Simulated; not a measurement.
Arrangements of (Al,In)As (zinc blende start, 64 atoms, Al 0.500, In 0.500; order 0 is random, negative favours unlike neighbours; against end members of that type):

A. P1 cell, first-shell order +0.02
B. P1 cell, first-shell order +0.21
C. P1 cell, first-shell order -0.21

Level of theory: PBE (plane waves to 420 eV, PAW). Scalar-relativistic, without spin–orbit coupling; PBE gaps are too small against experiment.

Question: Order them by mixing enthalpy, lowest first.

Answer: C (26 meV/site), A (29 meV/site), B (34 meV/site)
